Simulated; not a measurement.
Phonon-limited resistivity of SrHg2In2 (I4/mmm) against temperature in μΩ·cm, PBEsol, DFPT electron-phonon coupling, linearised Boltzmann equation, harmonic crystal at a fixed cell. x, y and z are the axes of this cell:
```yaml
crystal:
  lattice:
    - [-2.28063, 2.28063, 6.37234]
    - [2.28063, -2.28063, 6.37234]
    - [2.28063, 2.28063, -6.37234]
  atoms:
    - { symbol: Sr, position: [0.00000, 0.00000, 0.00000] }
    - { symbol: In, position: [0.75000, 0.25000, 0.50000] }
    - { symbol: In, position: [0.25000, 0.75000, 0.50000] }
    - { symbol: Hg, position: [0.60799, 0.60799, 0.00000] }
    - { symbol: Hg, position: [0.39201, 0.39201, 0.00000] }
```

```
T      ρ (x, y)  ρ (z)
-----  --------  -----
50 K        2.1    3.3
77 K        3.7    6.0
100 K       5.1    8.2
150 K       8.0      …
200 K      10.8      …
250 K      13.6     22
273 K      14.9     24
300 K      16.4     26
```

Problem. Fill in the missing entries.

Solution. 
- 150 K, ρ (z): 12.8
- 200 K, ρ (z): 17.4

A metal at this level (no band gap). Only scattering by harmonic phonons is included (no impurities, grain boundaries, electron-electron scattering or thermal expansion). Spin-orbit coupling is left out, which matters with elements this heavy. Halving the electron mesh (20x20x20) moves the resistivity by up to 10 %. Smearing 0.20 eV; phonons on a 4x4x4 q mesh, which this run doesn't test and which matters most at low temperature.

Computed structure with no diffraction record at hand here (it may be known, metastable or hypothetical): SrHg2In2 (I4/mmm).
